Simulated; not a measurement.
## NaF under a change: biaxial strain −0.83 %, plane normal [111], relaxed out of plane

The reference is NaF in the rock salt structure (space group Fm-3m, No. 225; a = 4.701 Å). Axes: x, y, z lie along the cube axes.

The change: compressive biaxial strain of 0.83 % in the plane normal to [111], as in epitaxy on a mismatched substrate; the out-of-plane cell vector and the atoms relax.

Calculations: Kohn–Sham DFT with the PBE functional, run with PAW and 420 eV plane waves, scalar-relativistic without spin-orbit coupling. Γ-centred 12×12×12 mesh, Fermi–Dirac width 0.05 eV.

The volume per atom decreases by 0.144 Å³, from 12.99 Å³ to 12.84 Å³ and the shortest interatomic distance decreases by 0.009 Å to 2.342 Å. The energy increases by 0.5 meV/atom and the pressure (mean of the normal stresses, compression positive) goes from zero to 0.51 GPa. The band gap grows by 0.04 eV (6.09 eV → 6.13 eV) and the gap character remains direct at Γ. The electron mass remains 0.56 mₑ (at Γ) and the valence-band top at Γ (three highest levels, from the VBM) goes from 0.00, 0.00, 0.00 eV to 0.00, 0.00, -0.04 eV. The out-of-plane strain amounts to +0.55 % and the ratio −ε⊥/ε∥ amounts to 0.66.

Final structure (turned so that z lies along the plane normal):

```yaml
crystal:
  lattice:
    - [3.29664, 0.00000, 0.00000]
    - [1.64832, 2.85498, 0.00000]
    - [1.64832, -0.95166, 2.72919]
  atoms:
    - { symbol: Na, position: [0.00000, 0.00000, 0.00000] }
    - { symbol: F, position: [0.00000, 0.50000, 0.50000] }
```

Effective masses come from finite differences of ±0.01 Å⁻¹. Whether these cells are dynamically stable was not tested. Labels are those of the standard path for the cell's own space group.
